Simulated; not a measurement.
Given:

```
CELL_PARAMETERS angstrom
      0.01102     2.77123     2.72826
      2.79051     0.03470     2.70458
      2.79822     2.75525     0.02699
ATOMIC_POSITIONS crystal
  Se 0.00000 0.00000 0.00000
  Mg 0.50000 0.50000 0.50000
```

No spin polarisation.

Computed with PBE (PAW; 420 eV plane waves; without spin-orbit coupling), earlier PAW set. Settings: 10×10×10 k-points, 0.05 eV Fermi–Dirac smearing.

Q: Predict the stress and band gap.

A: 
- Stress (xx, yy, zz, yz, xz, xy; compression positive): (-0.64, 0.61, 2.03, -0.83, -0.06, -0.28) GPa
- Band gap: 1.63 eV

The cells carry an imposed strain or load. Stability against distortions was not tested. The cell was made from MgSe in the rock salt structure (space group Fm-3m, No. 225) by this change: strain tensor (xx, yy, zz, yz, xz, xy) = (+1.26, −0.30, −1.86, +0.92, +0.06, +0.34) %.
